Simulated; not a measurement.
For PbS (Cmcm, No. 63, 4 atoms in the cell; start mp-1018115; high-pressure phase), PBE (plane waves, PAW) gives:

```
Item                                  Value
---------------------------  --------------
equilibrium volume per atom   27.52 Å³/atom
cohesive energy                3.51 eV/atom
formation enthalpy           -0.510 eV/atom
```

What does r²SCAN+rVV10 (PAW) give for the same quantities?


- equilibrium volume per atom: 25.80 Å³/atom (falls by 6.2 %)
- cohesive energy: 3.74 eV/atom (increases by 0.23 eV/atom)
- formation enthalpy: -0.651 eV/atom (moves by -0.141 eV/atom)

Changes are worked out from the printed values.

Unless a cell is named, each level is at its own relaxed cell (PBE 27.52, r²SCAN+rVV10 25.80 Å³/atom).

Levels without +SOC leave out spin–orbit coupling, which shifts energies and cells of such heavy elements.

Caveats: the relaxation could not lower the start's symmetry, so the cell can be a saddle point above a distorted one (PBE, r²SCAN+rVV10). The program's density-functional and Hartree–Fock values are scalar-relativistic unless marked +SOC, with PAW data made under PBE.

A start named mp-… is a Materials Project structure, which need not be a measured phase.
